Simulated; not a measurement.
# ZnO: element substitutions

The reference is ZnO in the wurtzite structure (space group P6_3mc, No. 186).

```
ZnO
1.0
    3.22975     0.00000     0.00000
   -1.61488     2.79705     0.00000
    0.00000     0.00000     5.21478
Zn O
2 2
Direct
  0.66667   0.33333   0.00204
  0.33333   0.66667   0.50204
  0.66667   0.33333   0.62316
  0.33333   0.66667   0.12316
```

Each row replaces one element on all its sites; cell and atoms are relaxed.

Method: PBEsol, PAW, cutoff 420 eV, without spin-orbit coupling.

| variant | density | band gap | shortest interatomic distance |
|---|---|---|---|
| base | 5.74 g/cm³ | 0.70 eV | 1.969 Å |
| Zn → V | 5.61 g/cm³ | zero | 1.905 Å |
| O → C | 5.51 g/cm³ | zero | [?] |
| Zn → Sn | 5.73 g/cm³ | 1.04 eV | [?] |

Question: Some entries are withheld; estimate them.

Answer: 
- O → C, shortest interatomic distance: 2.051 Å
- Zn → Sn, shortest interatomic distance: 2.197 Å

Whether these cells are dynamically stable was not tested. As relaxed here, VO, ZnC and SnO are hypothetical phases, not in the database extracts checked. Starting moments died away, wholly or in part, for Zn → V; another magnetic solution may exist. No Hubbard U is applied, and correlation can decide whether such a compound is a metal. All final runs are without spin polarisation. VO, ZnC (to P6_3/mmc) and SnO changed shape or symmetry markedly on relaxing and may have left the parent's structure type.
